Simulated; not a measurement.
**Pressure series in Ce**

Start from Ce in the fcc (Cu type) structure (space group Fm-3m, No. 225).

Space group Fm-3m (No. 225); a = 4.664 Å, b = 4.664 Å, c = 4.664 Å, α = 90.00°, β = 90.00°, γ = 90.00°

```tsv
atom	site	symmetry	x	y	z
Ce	4a	m-3m	0.0000	0.0000	0.0000
```
(The calculation used a cell of 1 atom; values per cell refer to that cell.)

Cell and atoms are relaxed at each pressure.

All numbers come from an electronic-structure code, r2SCAN, PAW, cutoff 500 eV, no SOC.

```tsv
P (GPa)	V (Å³/atom)
-1.98	26.693
-0.99	25.976
0.29	25.199
0.70	24.978
1.50	24.575
2.98	23.912
4.99	23.146
7.49	22.342
9.99	21.670
```

Question: Fit a third-order Birch–Murnaghan equation of state.

Answer: Least squares on P(V) = (3B₀/2)[(V₀/V)^(7/3) − (V₀/V)^(5/3)]·[1 + (3/4)(B₀′ − 4)((V₀/V)^(2/3) − 1)] gives V₀ = 25.37 Å³/atom, B₀ = 44 GPa and B₀′ = 4.6.

Open 4f shells without U are poorly described, and the f state was not checked. Load acts through the strain it causes; cell and atoms are relaxed under it. No phonon test of stability was made. No other phases were tried under pressure. Seeded moments were not kept for the base. The final runs are not spin-polarised.
